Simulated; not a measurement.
Total energies of slabs of the (111) face of fcc Au (7.484 Å² a face), relaxed in the 1x1 cell at growing thickness on one mesh; they count from the potentials' own zero. For a series of one composition E(N) = N·e + 2γA once the faces are apart.

Method: PBE (plane waves to 420 eV, PAW).

```tsv
slab	atoms N	E (eV)
2 atoms	2	-26297.982
3 atoms	3	-39447.327
4 atoms	4	-52596.622
5 atoms	5	-65745.990
6 atoms	6	-78895.290
7 atoms	7	-92044.629
9 atoms	9	?
11 atoms	11	-144641.938
15 atoms	15	-197239.248
```

### Question
Fit a straight line y = a·x + b by least squares to the 8 complete rows (x: atoms N; y: E (eV)).

### Answer
the means are x̄ = 6.6250000 and ȳ = -87113.62825; Σ(x − x̄)² = 133.88 and Σ(x − x̄)(y − ȳ) = -1760366.27, so a = -13149.32786 and b = ȳ − a·x̄ = 0.6688. The largest residual is 0.0206. The slope is the bulk energy an atom on this mesh, and γ = b/2A = 0.72 J/m² (1 eV/Å² = 16.02 J/m²); the thickest slab against a separate bulk run gives 0.71 J/m².

### Question
What does the line predict for the withheld row, 9 atoms, and what did the calculation give?

### Answer
the line gives -118343.282; the calculation gave -118343.275, a miss of 0.007, of the size of the fitted rows' scatter and rounding.
